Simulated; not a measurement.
Starting geometry of a relaxation of a model of amorphous IGZO (In₁₀Ga₁₀Zn₁₀O₄₀), as a machine-learned potential (CHGNet) left it. It is a model cell: composition and starting density were chosen by hand, and all elements were melted together.

```yaml
crystal:
  lattice:
    - [9.49264, 0.00000, 0.00000]
    - [0.00000, 9.49264, 0.00000]
    - [0.00000, 0.00000, 9.49264]
  atoms:
    - { symbol: In, position: [0.04601, 0.71162, 0.70307] }
    - { symbol: In, position: [0.38359, 0.55699, 0.53414] }
    - { symbol: In, position: [0.51849, 0.79341, 0.23545] }
    - { symbol: In, position: [0.10455, 0.39136, 0.52425] }
    - { symbol: In, position: [0.59663, 0.20195, 0.61624] }
    - { symbol: In, position: [0.50500, 0.08064, 0.01710] }
    - { symbol: In, position: [0.78899, 0.88512, 0.50845] }
    - { symbol: In, position: [0.28190, 0.13866, 0.74730] }
    - { symbol: In, position: [0.28746, 0.58275, 0.10344] }
    - { symbol: In, position: [0.76740, 0.48167, 0.70155] }
    - { symbol: Ga, position: [0.68064, 0.56788, 0.04343] }
    - { symbol: Ga, position: [0.80054, 0.25921, 0.36020] }
    - { symbol: Ga, position: [0.84970, 0.95681, 0.19275] }
    - { symbol: Ga, position: [0.24716, 0.24488, 0.12359] }
    - { symbol: Ga, position: [0.96888, 0.45349, 0.17797] }
    - { symbol: Ga, position: [0.07290, 0.74192, 0.37541] }
    - { symbol: Ga, position: [0.00172, 0.72309, 0.02309] }
    - { symbol: Ga, position: [0.33288, 0.79930, 0.86455] }
    - { symbol: Ga, position: [0.23677, 0.95549, 0.17172] }
    - { symbol: Ga, position: [0.46967, 0.40051, 0.85174] }
    - { symbol: Zn, position: [0.90880, 0.14648, 0.68211] }
    - { symbol: Zn, position: [0.80004, 0.23947, 0.98726] }
    - { symbol: Zn, position: [0.10344, 0.03379, 0.44660] }
    - { symbol: Zn, position: [0.39422, 0.15260, 0.37707] }
    - { symbol: Zn, position: [0.08559, 0.37911, 0.86839] }
    - { symbol: Zn, position: [0.71130, 0.88162, 0.88382] }
    - { symbol: Zn, position: [0.78147, 0.59985, 0.38456] }
    - { symbol: Zn, position: [0.47083, 0.88036, 0.60741] }
    - { symbol: Zn, position: [0.04804, 0.00127, 0.90722] }
    - { symbol: Zn, position: [0.50996, 0.40598, 0.27441] }
    - { symbol: O, position: [0.86958, 0.28113, 0.17308] }
    - { symbol: O, position: [0.33445, 0.80277, 0.07331] }
    - { symbol: O, position: [0.68055, 0.51293, 0.23416] }
    - { symbol: O, position: [0.25054, 0.08903, 0.00291] }
    - { symbol: O, position: [0.09935, 0.17553, 0.59566] }
    - { symbol: O, position: [0.97067, 0.19338, 0.87419] }
    - { symbol: O, position: [0.73930, 0.02136, 0.68158] }
    - { symbol: O, position: [0.50281, 0.20209, 0.82768] }
    - { symbol: O, position: [0.54397, 0.43750, 0.65958] }
    - { symbol: O, position: [0.50429, 0.91298, 0.85390] }
    - { symbol: O, position: [0.59936, 0.24712, 0.38539] }
    - { symbol: O, position: [0.41338, 0.07522, 0.57168] }
    - { symbol: O, position: [0.31653, 0.36338, 0.44944] }
    - { symbol: O, position: [0.39001, 0.71320, 0.68781] }
    - { symbol: O, position: [0.73703, 0.04225, 0.04844] }
    - { symbol: O, position: [0.43536, 0.29405, 0.11160] }
    - { symbol: O, position: [0.66998, 0.76597, 0.07151] }
    - { symbol: O, position: [0.13972, 0.39803, 0.07332] }
    - { symbol: O, position: [0.40853, 0.60014, 0.29943] }
    - { symbol: O, position: [0.58461, 0.83350, 0.44231] }
    - { symbol: O, position: [0.08845, 0.63394, 0.20263] }
    - { symbol: O, position: [0.79807, 0.65995, 0.57956] }
    - { symbol: O, position: [0.02940, 0.91669, 0.10268] }
    - { symbol: O, position: [0.88791, 0.56199, 0.03007] }
    - { symbol: O, position: [0.99353, 0.48352, 0.71773] }
    - { symbol: O, position: [0.44459, 0.00880, 0.21985] }
    - { symbol: O, position: [0.20086, 0.93007, 0.77917] }
    - { symbol: O, position: [0.80152, 0.29166, 0.57495] }
    - { symbol: O, position: [0.86100, 0.06333, 0.36230] }
    - { symbol: O, position: [0.16244, 0.66894, 0.90440] }
    - { symbol: O, position: [0.69477, 0.40772, 0.90663] }
    - { symbol: O, position: [0.93673, 0.43411, 0.37766] }
    - { symbol: O, position: [0.00972, 0.86477, 0.54431] }
    - { symbol: O, position: [0.87253, 0.78459, 0.30767] }
    - { symbol: O, position: [0.15206, 0.61572, 0.51441] }
    - { symbol: O, position: [0.21026, 0.87831, 0.35060] }
    - { symbol: O, position: [0.47194, 0.55590, 0.97342] }
    - { symbol: O, position: [0.27620, 0.35904, 0.78958] }
    - { symbol: O, position: [0.91337, 0.82072, 0.86295] }
    - { symbol: O, position: [0.19473, 0.14507, 0.28142] }
```

Method: PBE, scalar-relativistic without spin-orbit coupling (plane waves to 420 eV, PAW). Sampling: the zone centre alone; Fermi-Dirac width 0.02 eV; no spin polarisation. The cell may change its volume, not its shape.

Cut-offs for bonds: In-In 3.12 Å, In-Ga 2.90 Å, In-Zn 2.90 Å, In-O 2.70 Å, Ga-Ga 2.68 Å, Ga-Zn 2.68 Å, Ga-O 2.42 Å, Zn-Zn 2.68 Å, Zn-O 2.58 Å, O-O 1.58 Å. Two cations that share two anions don't count as bonded, nor two that share one unless they lie closer than In-In 3.04 Å, In-Ga 2.82 Å, In-Zn 2.82 Å, Ga-Ga 2.61 Å, Ga-Zn 2.61 Å, Zn-Zn 2.61 Å.

### Question
What does the relaxation do?

### Answer
The energy falls by 2 meV/atom in 10 steps, and the largest force component goes from 0.27 to 0.030 eV/Å. The run converged. The volume changes by +1.0 %, to 863.7 Å³ (the energy change holds a step of up to some meV/atom where a fresh plane-wave basis is taken at the new cell). Stress components of up to 1.4 GPa stay. Mean coordination at one set of cut-offs (metal atoms count anions alone where O, N, F or Cl are present): In 5.70 to 5.60, Ga 4.90 to 4.90, Zn 4.50 to 4.40, O 3.77 to 3.73.

### Question
Which 12 atoms move most, and how (Å, apart from the cell's own change and a common shift)?

### Answer

| atom | dx | dy | dz |
|---|---|---|---|
| Zn28 | -0.24 | 0.00 | -0.25 |
| O52 | -0.12 | -0.06 | -0.09 |
| In1 | 0.14 | 0.05 | 0.03 |
| Zn23 | -0.14 | 0.05 | -0.06 |
| O33 | 0.04 | -0.10 | -0.03 |
| O44 | -0.07 | 0.06 | -0.06 |
| O40 | 0.02 | 0.03 | 0.10 |
| In7 | -0.04 | -0.07 | 0.06 |
| O47 | 0.00 | -0.10 | -0.03 |
| O46 | -0.02 | -0.02 | 0.09 |
| O59 | 0.08 | 0.04 | 0.04 |
| Ga13 | 0.07 | 0.05 | 0.03 |
